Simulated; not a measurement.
Electronic density of states of amorphous alumina (Al32O48), density 3.07 g/cm³, on a 2×2×2 Γ-centred mesh with a Gaussian width of 0.1 eV; energies count from the Fermi level, whose place inside the gap is arbitrary. Cell and mesh are small, so fine structure isn't converged. The numbers are results of PBE, scalar-relativistic without spin-orbit coupling (plane waves to 420 eV, PAW), not measurements. Sampling: a 2×2×2 Γ-centred mesh; Fermi-Dirac width 0.02 eV; no spin polarisation. At PBE the levels at the filled edge of the gap are localised (band-tail or defect states), and the nearest spread-out levels lie 4.0 eV apart at the zone centre.

It comes from a melt-quench run on a machine-learned potential (CHGNet), relaxed afterwards by DFT. O atoms were pushed apart under 1.9 Å during the dynamics, to hinder bonds among them. The hot cell started wider than the set density and was brought back towards it in steps. It is the lowest in DFT energy of 2 quenches. It is a model cell: composition and starting density were chosen by hand, and all elements were melted together. No dispersion term was used. Its density started from a set value of 3.04 and ended at 3.07 g/cm³. The simulated quench (nominally 280 K/ps over its main leg) is rapid and tends to freeze in more defects than a deposited or slowly cooled glass has. A cell of this size samples the disorder only roughly. Volume and shape were free in the relaxation.

| E - EF (eV) | states/(eV atom) |
|---|---|
| -12.00 | 0.00 |
| -11.90 | 0.00 |
| -11.80 | 0.00 |
| -11.70 | 0.00 |
| -11.60 | 0.00 |
| -11.50 | 0.00 |
| -11.40 | 0.00 |
| -11.30 | 0.00 |
| -11.20 | 0.00 |
| -11.10 | 0.00 |
| -11.00 | 0.00 |
| -10.90 | 0.00 |
| -10.80 | 0.00 |
| -10.70 | 0.00 |
| -10.60 | 0.00 |
| -10.50 | 0.00 |
| -10.40 | 0.00 |
| -10.30 | 0.00 |
| -10.20 | 0.00 |
| -10.10 | 0.00 |
| -10.00 | 0.00 |
| -9.90 | 0.00 |
| -9.80 | 0.00 |
| -9.70 | 0.00 |
| -9.60 | 0.00 |
| -9.50 | 0.00 |
| -9.40 | 0.00 |
| -9.30 | 0.00 |
| -9.20 | 0.00 |
| -9.10 | 0.00 |
| -9.00 | 0.00 |
| -8.90 | 0.00 |
| -8.80 | 0.00 |
| -8.70 | 0.00 |
| -8.60 | 0.01 |
| -8.50 | 0.07 |
| -8.40 | 0.17 |
| -8.30 | 0.25 |
| -8.20 | 0.27 |
| -8.10 | 0.31 |
| -8.00 | 0.38 |
| -7.90 | 0.38 |
| -7.80 | 0.36 |
| -7.70 | 0.39 |
| -7.60 | 0.41 |
| -7.50 | 0.38 |
| -7.40 | 0.39 |
| -7.30 | 0.42 |
| -7.20 | 0.39 |
| -7.10 | 0.38 |
| -7.00 | 0.40 |
| -6.90 | 0.44 |
| -6.80 | 0.46 |
| -6.70 | 0.47 |
| -6.60 | 0.48 |
| -6.50 | 0.48 |
| -6.40 | 0.48 |
| -6.30 | 0.49 |
| -6.20 | 0.56 |
| -6.10 | 0.57 |
| -6.00 | 0.53 |
| -5.90 | 0.53 |
| -5.80 | 0.50 |
| -5.70 | 0.51 |
| -5.60 | 0.55 |
| -5.50 | 0.54 |
| -5.40 | 0.61 |
| -5.30 | 0.60 |
| -5.20 | 0.56 |
| -5.10 | 0.57 |
| -5.00 | 0.57 |
| -4.90 | 0.57 |
| -4.80 | 0.56 |
| -4.70 | 0.58 |
| -4.60 | 0.61 |
| -4.50 | 0.63 |
| -4.40 | 0.68 |
| -4.30 | 0.70 |
| -4.20 | 0.68 |
| -4.10 | 0.72 |
| -4.00 | 0.75 |
| -3.90 | 0.76 |
| -3.80 | 0.74 |
| -3.70 | 0.73 |
| -3.60 | 0.69 |
| -3.50 | 0.71 |
| -3.40 | 0.80 |
| -3.30 | 0.80 |
| -3.20 | 0.76 |
| -3.10 | 0.73 |
| -3.00 | 0.72 |
| -2.90 | 0.72 |
| -2.80 | 0.75 |
| -2.70 | 0.79 |
| -2.60 | 0.70 |
| -2.50 | 0.60 |
| -2.40 | 0.59 |
| -2.30 | 0.59 |
| -2.20 | 0.55 |
| -2.10 | 0.36 |
| -2.00 | 0.25 |
| -1.90 | 0.25 |
| -1.80 | 0.08 |
| -1.70 | 0.01 |
| -1.60 | 0.00 |
| -1.50 | 0.00 |
| -1.40 | 0.00 |
| -1.30 | 0.00 |
| -1.20 | 0.00 |
| -1.10 | 0.00 |
| -1.00 | 0.00 |
| -0.90 | 0.00 |
| -0.80 | 0.00 |
| -0.70 | 0.00 |
| -0.60 | 0.00 |
| -0.50 | 0.00 |
| -0.40 | 0.00 |
| -0.30 | 0.00 |
| -0.20 | 0.00 |
| -0.10 | 0.00 |
| 0.00 | 0.00 |
| 0.10 | 0.00 |
| 0.20 | 0.00 |
| 0.30 | 0.00 |
| 0.40 | 0.00 |
| 0.50 | 0.00 |
| 0.60 | 0.00 |
| 0.70 | 0.00 |
| 0.80 | 0.00 |
| 0.90 | 0.00 |
| 1.00 | 0.00 |
| 1.10 | 0.00 |
| 1.20 | 0.00 |
| 1.30 | 0.00 |
| 1.40 | 0.00 |
| 1.50 | 0.00 |
| 1.60 | 0.00 |
| 1.70 | 0.00 |
| 1.80 | 0.01 |
| 1.90 | 0.01 |
| 2.00 | 0.00 |
| 2.10 | 0.00 |
| 2.20 | 0.00 |
| 2.30 | 0.00 |
| 2.40 | 0.01 |
| 2.50 | 0.03 |
| 2.60 | 0.04 |
| 2.70 | 0.04 |
| 2.80 | 0.04 |
| 2.90 | 0.03 |
| 3.00 | 0.04 |
| 3.10 | 0.05 |
| 3.20 | 0.06 |
| 3.30 | 0.06 |
| 3.40 | 0.06 |
| 3.50 | 0.07 |
| 3.60 | 0.07 |
| 3.70 | 0.07 |
| 3.80 | 0.06 |
| 3.90 | 0.06 |
| 4.00 | 0.08 |
| 4.10 | 0.08 |
| 4.20 | 0.08 |
| 4.30 | 0.12 |
| 4.40 | 0.15 |
| 4.50 | 0.16 |
| 4.60 | 0.18 |
| 4.70 | 0.18 |
| 4.80 | 0.25 |
| 4.90 | 0.24 |
| 5.00 | 0.22 |
| 5.10 | 0.25 |
| 5.20 | 0.23 |
| 5.30 | 0.24 |
| 5.40 | 0.25 |
| 5.50 | 0.30 |
| 5.60 | 0.34 |
| 5.70 | 0.30 |
| 5.80 | 0.29 |
| 5.90 | 0.30 |
| 6.00 | 0.30 |
| 6.10 | 0.35 |
| 6.20 | 0.35 |
| 6.30 | 0.36 |
| 6.40 | 0.34 |
| 6.50 | 0.34 |

The level gap on this mesh is 3.74 eV; the broadening fills part of it in the curve.
